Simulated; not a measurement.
**How far to go with the k-point mesh: a (110) slab of Ta (cut from a parent of space group no. 229; 4 atoms in the cell)**

```
CELL_PARAMETERS angstrom
      2.87217     0.00000     0.00000
     -3.82956     2.70791     0.00000
      0.00000     0.00000    21.03530
ATOMIC_POSITIONS crystal
  Ta 0.00000 0.00000 0.33277
  Ta 0.00000 0.50000 0.44426
  Ta 0.00000 0.00000 0.55574
  Ta 0.00000 0.50000 0.66723
```

Method: PBE, PAW files (plane waves).

Base settings: basis.ecutwfc = 420 eV; kpoints.mp_grid.grid = 13 13 1; hamiltonian.xc = pbe; hamiltonian.pseudopotentials = {kind: paw} (the program's default PAW files); scf.occupations.method = gaussian; scf.occupations.width = 0.1 eV.

Only quantities that move along the ladder and can be compared are tabulated.

The count of work is k-points × plane waves × bands × iterations; it is no time. Core times come from one kind of shared machine, to one figure; runs under 30 s give none.

The starting cell has typed, rounded lattice constants, without a prior relaxation at this level. The slab is cut from that crystal, and its faces are unrelaxed. Its lattice was rescaled by up to half a per cent. Spin polarisation is off.

Steps (kpoints.mp_grid.grid): 4 4 1; 5 5 1; 6 6 1; 7 7 1; 8 8 1; 9 9 1; 10 10 1; 12 12 1; 13 13 1; 14 14 1; 17 17 1; 19 19 1; 23 23 1; 27 27 1; 31 31 1; 37 37 1; 43 43 1; 51 51 1.

Question: What is the coarsest kpoints.mp_grid.grid that holds the free energy within 1 meV/atom of the last step, with all finer ones?

Answer: 17 17 1, at 0.12 of the last step's count of work; the step before is off by 2.0 meV/atom.

Question: What is the coarsest kpoints.mp_grid.grid that holds the forces within 0.005 eV/Å of the last step, with all finer ones?

Answer: 23 23 1, at 0.21 of the last step's count of work; the step before is off by 0.011 eV/Å.

```csv
kpoints.mp_grid.grid,free energy less the last step's (meV/atom),largest difference of a force vector from the last step's (eV/Å),count of work / last,core time / last (rough)
4 4 1,12.68,0.100,0.010,–
5 5 1,2.65,0.224,0.013,–
6 6 1,17.58,0.128,0.021,–
7 7 1,-9.24,0.048,0.026,–
8 8 1,-3.98,0.133,0.031,–
9 9 1,5.67,0.051,0.041,–
10 10 1,0.82,0.107,0.051,–
12 12 1,4.52,0.023,0.071,–
13 13 1,-0.81,0.030,0.072,–
14 14 1,-2.03,0.019,0.094,–
17 17 1,-0.50,0.025,0.12,–
19 19 1,0.00,0.011,0.16,–
23 23 1,-0.16,0.003,0.21,–
27 27 1,0.07,0.002,0.29,0.3
31 31 1,0.06,0.002,0.38,0.4
37 37 1,-0.01,0.000,0.53,0.5
43 43 1,0.00,0.000,0.72,0.7
51 51 1,0.00,0.000,1.0,1
```

Keys are those of the program.
